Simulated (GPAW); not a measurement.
Input and output of a self-consistent single point for a sheet of ZrSe2 (3 atoms in the cell) (GPAW)

Level of theory: PBE, GPAW PAW datasets PBE (gpaw-data 1.0.1) (plane waves; GPAW 25.7.0).

Input:

```python
from ase import Atoms
from ase.units import GPa
from gpaw import GPAW, PW

atoms = Atoms(['Zr', 'Se', 'Se'],
              cell=[[3.736733, 0.000000, 0.000000],
                    [-1.868367, 3.236106, 0.000000],
                    [0.000000, 0.000000, 17.099870]],
              scaled_positions=[[0.000000, 0.000000, 0.500000],
                                [0.333333, 0.666667, 0.590640],
                                [0.666667, 0.333333, 0.409360]],
              pbc=True)

calc = GPAW(mode=PW(550),
            xc='PBE',
            kpts=(7, 7, 1),
            occupations={'name': 'methfessel-paxton', 'width': 0.136, 'order': 0},
            nbands=-7,
            convergence={'density': 1e-05},
            symmetry={'symmorphic': False, 'tolerance': 0.0005},
            maxiter=100)

atoms.calc = calc

energy = atoms.get_potential_energy()
print('Energy (eV):', round(energy, 6))
forces = atoms.get_forces()
print('Forces (eV/Ang):')
print(forces.round(5))
stress = atoms.get_stress()
print('Stress (GPa, Voigt):', (stress / GPa).round(4))
```

Log, with long lists cut:

```
Input parameters:
  convergence: {density: 1e-05}
  kpts: [7 7 1]
  maxiter: 100
  mode: {ecut: 550.0,
         name: pw}
  nbands: -7
  occupations: {name: methfessel-paxton,
                order: 0,
                width: 0.136}
  symmetry: {symmorphic: False,
             tolerance: 0.0005}
  xc: PBE

species:
  Zr:
    name: Zirconium
    Z: 40.0
    valence: 12
    core: 28
    charge: 0.0
    file: Zr.PBE.gz

    # Using partial waves for Zr as LCAO basis

  Se:
    name: Selenium
    Z: 34.0
    valence: 6
    core: 28
    charge: 0.0
    file: Se.PBE.gz

    # Using partial waves for Se as LCAO basis

Reference energy: -230100.635496  # eV

Spin-paired calculation

Convergence criteria:
 Maximum [total energy] change in last 3 cyles: 0.0005 eV / valence electron
 Maximum integral of absolute [dens]ity change: 1e-05 electrons / valence electron
 Maximum integral of absolute [eigenst]ate change: 4e-08 eV^2 / valence electron
 Maximum number of scf [iter]ations: 100

Symmetries present (total): 12
Symmetries with fractional translations: 0
49 k-points: 7 x 7 x 1 Monkhorst-Pack grid
8 k-points in the irreducible part of the Brillouin zone
       k-points in crystal coordinates                weights
   0:     0.00000000    0.00000000    0.00000000          1/49
   1:     0.14285714    0.00000000    0.00000000          6/49
   2:     0.28571429   -0.14285714    0.00000000          6/49
   [... 5 lines left out ...]

Wave functions: Plane wave expansion
  Cutoff energy: 550.000 eV
  Number of coefficients (min, max): 6017, 6093
  Pulay-stress correction: 0.000000 eV/Ang^3 (de/decut=0.000000)

Occupation numbers: Methfessel-Paxton:
  width: 0.1360  # eV
  order: 0

Eigensolver

Densities:
  Coarse grid: 21*21*96 grid
  Fine grid: 42*42*192 grid
  Total Charge: 0.000000

Density mixing:
  Method: separate
  Backend: pulay
  Linear mixing parameter: 0.05
  old densities: 5
  Damping of long wavelength oscillations: 50

Hamiltonian:
  XC and Coulomb potentials evaluated on a 42*42*192 grid
  External potential:
    NoExternalPotential

XC parameters: PBE with 2 nearest neighbor stencil

Number of atoms: 3
Number of atomic orbitals: 21
Number of bands in calculation: 19
Number of valence electrons: 24
Bands to converge: occupied

Density initialized from atomic densities
  19 bands from LCAO basis set

Atomic positions and initial magnetic moments

Positions:
   0 Zr     0.000000    0.000000    8.549935    ( 0.0000,  0.0000,  0.0000)
   1 Se    -0.000002    2.157405   10.099867    ( 0.0000,  0.0000,  0.0000)
   2 Se     1.868368    1.078701    7.000003    ( 0.0000,  0.0000,  0.0000)

Unit cell:
           periodic     x           y           z      points  spacing
  1. axis:    yes    3.736733    0.000000    0.000000    21     0.1541
  2. axis:    yes   -1.868367    3.236106    0.000000    21     0.1541
  3. axis:    yes    0.000000    0.000000   17.099870    96     0.1781

  Lengths:   3.736733   3.736734  17.099870
  Angles:   90.000000  90.000000 120.000004

Effective grid spacing dv^(1/3) = 0.1697

     iter     time        total  log10-change:
                         energy   eigst   dens
iter:   1 --:--:--   -18.749288
iter:   2 --:--:--   -18.723076   -0.76  -1.14
iter:   3 --:--:--   -18.493459   -1.37  -1.17
iter:   4 --:--:--   -18.420736   -1.57  -1.32
iter:   5 --:--:--   -18.503330   -1.84  -1.52
iter:   6 --:--:--   -18.561005   -1.65  -1.64
iter:   7 --:--:--   -18.418652   -2.00  -1.51
iter:   8 --:--:--   -18.416201   -2.74  -2.38
iter:   9 --:--:--   -18.416388c  -3.93  -2.78
iter:  10 --:--:--   -18.416251c  -4.60  -2.80
iter:  11 --:--:--   -18.416169c  -4.71  -3.07
iter:  12 --:--:--   -18.416172c  -5.42  -3.68
iter:  13 --:--:--   -18.416168c  -6.19  -3.86
iter:  14 --:--:--   -18.416169c  -6.62  -3.93
iter:  15 --:--:--   -18.416170c  -7.18  -4.19
iter:  16 --:--:--   -18.416169c  -7.60c -4.23
iter:  17 --:--:--   -18.416169c  -7.17  -4.26
iter:  18 --:--:--   -18.416168c  -7.60c -4.39
iter:  19 --:--:--   -18.416168c  -7.96c -4.74
iter:  20 --:--:--   -18.416168c  -8.43c -4.77
iter:  21 --:--:--   -18.416168c  -9.52c -5.30c

Converged after 21 iterations.

Dipole moment: (-0.000000, -0.000000, -0.000000) |e|*Ang

Energy contributions relative to reference atoms: (reference = -230100.635496)

Kinetic:        +29.458883
Potential:      -30.869249
External:        +0.000000
XC:             -17.269057
Entropy (-ST):   -0.000421
Local:           +0.263465
SIC:             +0.000000
--------------------------
Free energy:    -18.416379
Extrapolated:   -18.416168

Showing only first 2 kpts
 Kpt  Band  Eigenvalues  Occupancy
  0    10     -1.37690    1.98125
  0    11     -1.37690    1.98125
  0    12     -0.28077    0.00000
  0    13     -0.28061    0.00000

  1    10     -2.17524    2.00000
  1    11     -1.97686    2.00000
  1    12     -0.25041    0.00000
  1    13      0.39196    0.00000

Fermi level: -1.15087

Gap: 0.489 eV
Transition (v -> c):
  (s=0, k=0, n=11, [0.00, 0.00, 0.00]) -> (s=0, k=5, n=12, [0.43, 0.00, 0.00])
Direct/indirect transitions are different
Direct gap: 1.096 eV
Transition at: (s=0, k=0, n=11, [0.00, 0.00, 0.00])
Energy (eV): -18.416168

Forces in eV/Ang:
  0 Zr    0.00000    0.00000    0.00000
  1 Se   -0.00000   -0.00000    0.60250
  2 Se    0.00000    0.00000   -0.60250

Stress tensor:
    -0.009903    -0.000000     0.000000
    -0.000000    -0.009903     0.000000
     0.000000     0.000000    -0.008772
Stress (GPa, Voigt): [-1.5866 -1.5866 -1.4054  0.      0.     -0.    ]
```

The run converged in 21 iterations. GPAW prints stress with tension positive.

The starting cell was generated: these elements placed on a structure prototype, without a prior relaxation; it need not be a known phase or ordering of this composition. Its lattice was rescaled in the plane by a random factor within 2.5 % of one. The log's line on a gap gives a spacing of levels on this mesh, which the program prints for metals too.
